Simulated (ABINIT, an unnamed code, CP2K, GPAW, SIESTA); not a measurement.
# One structure in several programs: BN (P6_3/mmc, 4 atoms in the cell)

Band-structure calculation.

```
CELL_PARAMETERS angstrom
      1.22308    -2.11843     0.00000
      1.22308     2.11843     0.00000
      0.00000     0.00000     6.50615
ATOMIC_POSITIONS crystal
  B  0.33333 0.66667 0.25000
  B  0.66667 0.33333 0.75000
  N  0.66667 0.33333 0.25000
  N  0.33333 0.66667 0.75000
```

Shared settings, as the unnamed code writes them: kpoints.mp_grid.grid = 10 10 4; scf.occupations.method = fermi_dirac; scf.occupations.width = 0.05 eV. Potentials and cutoffs stand in the table.

```csv
code,model,gap along the path (eV),smallest direct gap (eV),cutoff
ABINIT,"PBE, norm-conserving pseudopotentials (PseudoDojo nc-sr-05 PBE standard)",4.35,4.84,42 Ha
unnamed code,"PBE, default PAW files",4.34,4.82,default
GPAW,"PBE, GPAW PAW datasets PBE (gpaw-data 1.0.1)",4.36,4.82,950 eV
SIESTA,"GGA PBE, numerical atomic orbitals DZP, PseudoDojo PBE standard norm-conserving potentials (rewritten from UPF to PSML)",4.30,4.74,grid 350 Ry
CP2K,"PBE, GPW, DZVP-MOLOPT-SR-GTH basis, GTH-PBE potentials (GTH_POTENTIALS)",4.38,4.81,grid 400 Ry
```

The spread over the programs that give each value: gap along the path within 0.08 eV; smallest direct gap within 0.10 eV. Part of this spread is sampling: the programs place different numbers of points on the path, and the path misses the exact band edges. On the 10 10 4 mesh the gap is smaller, 4.32 eV in the unnamed code and 4.31 eV in GPAW.

SIESTA and CP2K use small atom-centred bases, whose incompleteness enters pressures, forces and empty levels differently from a plane-wave cutoff.

The starting cell has typed, rounded lattice constants, without a prior relaxation at this level. Its lattice was rescaled by a random factor within 2.5 % of one.

Left out of this page: Quantum ESPRESSO, Elk and FLEUR (not drawn, or without a comparable value).

Keys are those of the unnamed code.
